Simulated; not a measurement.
A relaxation of cell and atoms of InCuS2 (I-42d, 8 atoms in the cell) with the program.

Method: PBE, PAW files (plane waves).

```
CELL_PARAMETERS angstrom
     -2.74805     2.74805     5.53861
      2.74805    -2.74805     5.53861
      2.74805     2.74805    -5.53861
ATOMIC_POSITIONS crystal
  In 0.50000 0.50000 0.00000
  In 0.25000 0.75000 0.50000
  Cu 0.75000 0.25000 0.50000
  Cu 0.00000 0.00000 0.00000
  S  0.87500 0.90380 0.52880
  S  0.09620 0.62500 0.97120
  S  0.37500 0.34620 0.47120
  S  0.65380 0.12500 0.02880
```

Reference input (self-consistent single point, DFT, PBE, plane waves, PAW files): kpoints.mp_grid.grid = 5 5 5; hamiltonian.xc = pbe; hamiltonian.pseudopotentials = {kind: paw} (an earlier, softer set of the program's PAW files); scf.occupations.method = gaussian; scf.occupations.width = 0.0147 Ry. This run's input differs from it in these lines:

```diff
@@ -22,2 +22,4 @@
   occupations: { method: gaussian, width: 0.0147 Ry }
+relax:
+  cell: {}
 output:
```

The program printed (abridged):

```
   [... SCF lines of the steps left out ...]
relax step   1: F+E_penalty+E_count = -28058.31206215 eV  Δ(F+E_penalty+E_count) = +0.000e0 eV  max|allowed force component| = 1.567e-1 eV/Å  Δτ_max = 0.0000 Å  P = +3.270 GPa  Ω = 167.306 Å³  (10 SCF iters, dr2 threshold 1.00e-7 eV, accepted)
relax step   2: F+E_penalty+E_count = -28058.38018268 eV  Δ(F+E_penalty+E_count) = -6.812e-2 eV  max|allowed force component| = 1.012e-1 eV/Å  Δτ_max = 0.0202 Å  P = +0.518 GPa  Ω = 173.211 Å³  energy of the carried Pulay correction = -1.743e-3 eV  [...]
   [... lines left out ...]
relax step   4: F+E_penalty+E_count = -28058.38500127 eV  Δ(F+E_penalty+E_count) = -4.789e-4 eV  max|allowed force component| = 2.036e-3 eV/Å  Δτ_max = 0.0050 Å  P = -0.001 GPa  Ω = 174.774 Å³  energy of the carried Pulay correction = -2.194e-3 eV  [...]
relax step   5: F+E_penalty+E_count = -28058.38713228 eV  Δ(F+E_penalty+E_count) = -2.131e-3 eV  max|allowed force component| = 2.126e-3 eV/Å  Δτ_max = 0.0000 Å  P = -0.006 GPa  Ω = 174.774 Å³  stress off target by 7.85e-3 GPa  SCF on the basis [...]
basis re-selected at this cell: Δ(F+E_penalty+E_count) = -2.131e-3 eV, ΔP = -0.005 GPa vs the last step
the relaxation is at rest under the 8 symmetry operations that the run kept from its start: a minimum is not shown …
Free energy (F): -28058.387132 eV
Internal energy: -28058.382539 eV  (E = F + TS)
E sigma→0 (E₀):  -28058.384836 eV
Entropy (-TS):   -0.004594 eV (-0.574 meV/atom)
Fermi energy:    7.796463 eV
--- Forces (eV/Å), atoms counted from 1 ---
  atom   1  In     0.00000000     0.00000000     0.00000000
   [... lines left out ...]
  cell:  # Å, volume = 174.7736 Å³
   [... lines left out ...]
    - { symbol: S, position: [0.875, 0.9050889255911339, 0.5300889255911339] }
    - { symbol: S, position: [0.09491107440886602, 0.6249999999999998, 0.9699110744088657] }
    - { symbol: S, position: [0.37499999999999994, 0.34491107440886604, 0.46991107440886604] }
    - { symbol: S, position: [0.6550889255911339, 0.12499999999999983, 0.030088925591133853] }
```

The run converged. 

Summary of the result:
- Free energy E − TS (on the zero of these files): -28058.3871 eV
- Fermi level (on the code's own zero): 7.80 eV
- Pressure: -0.01 GPa
- Largest force (vector length): 0.002 eV/Å
- Final cell: a = b = c = 6.8646 Å, α = β = 132.06°, γ = 70.13°
- Final volume per atom: 21.85 Å³
- Relaxation steps: 5

The starting cell comes from a database of computed structures (which also holds hypothetical and non-ambient phases and stackings), without a prior relaxation at this level. Its lattice was rescaled by a random factor within 2.5 % of one. Spin polarisation is off. The relaxation keeps the symmetry of its start, so its end need not be a minimum. The program's pressure includes its estimate of the finite-basis (Pulay) stress. The run gives no clean gap (levels at the Fermi energy touch, overlap or are partly filled at this smearing), which alone does not show that the compound is a metal.

Cost on one core of a shared machine: roughly 60 s.

Keys are those of the program.
